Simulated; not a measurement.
**CsBr: pressure series**

Base system: CsBr in the CsCl type structure (space group Pm-3m, No. 221; a = 4.242 Å).

Cell and atoms are relaxed at each pressure.

Method: DFT with PBEsol, PAW potentials and a 420 eV plane-wave cutoff, without spin-orbit coupling.

Before the change:

The band gap is 4.45 eV.

Q: The aim is a band gap between 0.99 eV and 1.07 eV. Which of these changes reaches it?
A) pressure 50 GPa
B) pressure 30 GPa
C) pressure −2 GPa
D) pressure 75 GPa
E) pressure 7 GPa

A: D, pressure 75 GPa. It gives 1.02 eV; pressure 50 GPa gives 1.97 eV; pressure 7 GPa gives 4.19 eV; pressure −2 GPa gives 3.68 eV; pressure 30 GPa gives 2.86 eV. Changes not listed may reach it too

Load acts through the strain it causes; cell and atoms are relaxed under it. Whether these cells are dynamically stable was not tested. Competing high-pressure phases were not computed.
